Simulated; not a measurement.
**Bi2Se3: two layers a cell, second turned by 180° and not shifted, start P6_3/mmc**

The reference is Bi2Se3 in the Bi2Te3 type structure (space group R-3m, No. 166; a = 4.144 Å, c = 28.445 Å (hexagonal axes)).

One thing is altered: the layers are restacked (two layers a cell, second turned by 180° and not shifted, start P6_3/mmc; a/√3 is a third of the long diagonal of a hexagonal layer's cell, and shifts in brackets are in units of the in-plane vectors) and relaxed.

Method: PBE-D3(BJ) (PAW, scalar-relativistic without spin-orbit coupling), earlier PAW set. Settings: 9×9×2 k-points, 0.05 eV Fermi–Dirac smearing, for the changed cell.

The volume per atom goes up by 2.845 Å³, from 28.21 Å³ to 31.05 Å³ and the density decreases by 0.71 g/cm³, from 7.71 g/cm³ to 7.00 g/cm³. The shortest interatomic distance shrinks by 0.006 Å to 2.857 Å and the energy rises by 34 meV/atom. The band gap increases by 0.424 eV to 0.59 eV and the gap character (in this cell's own zone, which can be folded) goes from direct at Γ to indirect, Γ–M (29 % along) → Γ.

Final structure:

```
CELL_PARAMETERS angstrom
      4.11800     0.00000     0.00000
     -2.05900     3.56629     0.00000
      0.00000     0.00000    21.14492
ATOMIC_POSITIONS crystal
  Se 0.66667 0.33333 0.33355
  Bi 0.33333 0.66667 0.40851
  Se 0.00000 0.00000 0.50000
  Bi 0.66667 0.33333 0.59149
  Se 0.33333 0.66667 0.66645
  Se 0.33333 0.66667 0.83355
  Bi 0.66667 0.33333 0.90851
  Se 0.00000 0.00000 0.00000
  Bi 0.33333 0.66667 0.09149
  Se 0.66667 0.33333 0.16645
```

With Bi present, leaving out spin-orbit coupling can change the band edges. Whether these cells are dynamically stable was not tested. The zero or small gap of Bi2Se3 can change with the level of theory. Labels are those of the standard path for the cell's own space group.
